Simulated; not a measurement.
Antifluorite Rb2S, treated with r²SCAN+rVV10 (PAW).

Settings: plane-wave cutoff 500 eV, 10×10×10 k mesh, Fermi–Dirac smearing 0.05 eV, scalar-relativistic PAW data made under PBE.

Cell (relaxed at this level):

```
Rb2S
1.0
    0.00000     3.85265     3.85265
    3.85265     0.00000     3.85265
    3.85265     3.85265     0.00000
Rb S
2 1
Direct
  0.75000   0.75000   0.75000
  0.25000   0.25000   0.25000
  0.00000   0.00000   0.00000
```

Task: Estimate the band gap that the calculation returns.

Result: 
band gap: 2.28 eV (on the SCF k mesh)

Spin–orbit coupling is not included.

It cost around 30 core-seconds (rough) of CPU time.
